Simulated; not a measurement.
```yaml
crystal:
  lattice:
    - [-5.84076, 5.84578, 5.84909]
    - [5.84175, -5.84070, 5.84501]
    - [5.84176, 5.84170, -5.84401]
  atoms:
    - { symbol: Ga, position: [0.01997, 0.26623, 0.74789] }
    - { symbol: Ga, position: [0.01215, 0.50238, 0.51857] }
    - { symbol: Ga, position: [0.01803, 0.76650, 0.26958] }
    - { symbol: Ga, position: [0.25731, 0.98906, 0.74218] }
    - { symbol: Ga, position: [0.00797, 0.02328, 0.01862] }
    - { symbol: Ga, position: [0.23412, 0.23571, 0.48305] }
    - { symbol: Ga, position: [0.25814, 0.49050, 0.24142] }
    - { symbol: Ga, position: [0.49203, 0.75887, 0.74873] }
    - { symbol: Ga, position: [0.26776, 0.74700, 0.99499] }
    - { symbol: Ga, position: [0.48145, 0.98673, 0.48325] }
    - { symbol: Ga, position: [0.48748, 0.24282, 0.24761] }
    - { symbol: Ga, position: [0.74845, 0.50068, 0.73918] }
    - { symbol: Ga, position: [0.48431, 0.48563, 0.99763] }
    - { symbol: Ga, position: [0.73744, 0.74002, 0.50396] }
    - { symbol: Ga, position: [0.75605, 0.02302, 0.26308] }
    - { symbol: Ga, position: [0.73742, 0.24384, 0.00253] }
    - { symbol: P, position: [0.25394, 0.50022, 0.99866] }
    - { symbol: P, position: [0.25365, 0.74982, 0.75136] }
    - { symbol: P, position: [0.25339, 0.00328, 0.50209] }
    - { symbol: As, position: [0.48971, 0.24044, 0.99873] }
    - { symbol: P, position: [0.25187, 0.25214, 0.25304] }
    - { symbol: Sb, position: [0.49003, 0.49644, 0.74344] }
    - { symbol: As, position: [0.49050, 0.74515, 0.49512] }
    - { symbol: As, position: [0.74719, 0.00410, 0.00535] }
    - { symbol: As, position: [0.49813, 0.00001, 0.24724] }
    - { symbol: Sb, position: [0.74877, 0.24390, 0.74421] }
    - { symbol: As, position: [0.74750, 0.49254, 0.49298] }
    - { symbol: Sb, position: [0.01124, 0.75801, 0.00362] }
    - { symbol: Sb, position: [0.74752, 0.75401, 0.25300] }
    - { symbol: Sb, position: [0.00520, 0.00322, 0.75179] }
    - { symbol: P, position: [0.00531, 0.25516, 0.50098] }
    - { symbol: Sb, position: [0.00596, 0.49931, 0.25614] }
```

The mixing enthalpy is taken against the end members in the zinc blende type, relaxed in the same cell and mesh.

All values below come from PBE (plane waves to 420 eV, PAW). Spin–orbit coupling is left out; with elements this heavy it can move edges by tenths of an eV. Its k-point mesh 3×3×3, Fermi–Dirac width 0.01 eV.

Question: Give the composition and order of this alloy cell, and its volume, bond lengths, mixing enthalpy and gap.

Answer: A 32-atom cell of Ga(P,As,Sb) started in the zinc blende structure, site fractions P 0.312, As 0.312, Sb 0.375, short-range order -0.08 among the nearest mixed sites of the first mixed sublattice (0 is random, a negative value favours unlike neighbours), space group P1 at the end.
```
Property                                                                                               Result
----------------------------------------------------------  -------------------------------------------------
volume per atom                                                                                      24.95 Å³
Ga–Sb bonds (within 1.22 times the sum of covalent radii)        2.638 Å on average, from 2.617 to 2.665 (24)
Ga–P bonds (within 1.22 times the sum of covalent radii)         2.434 Å on average, from 2.379 to 2.488 (20)
As–Ga bonds (within 1.22 times the sum of covalent radii)        2.509 Å on average, from 2.462 to 2.569 (20)
mixing enthalpy per site of the mixed sublattice                                                       83 meV
departure of the mean lattice parameter from Vegard's line  under 0.15 %, inside the noise of the relaxations
PBE gap over the mesh and listed points off it                                            closed or nearly so
```
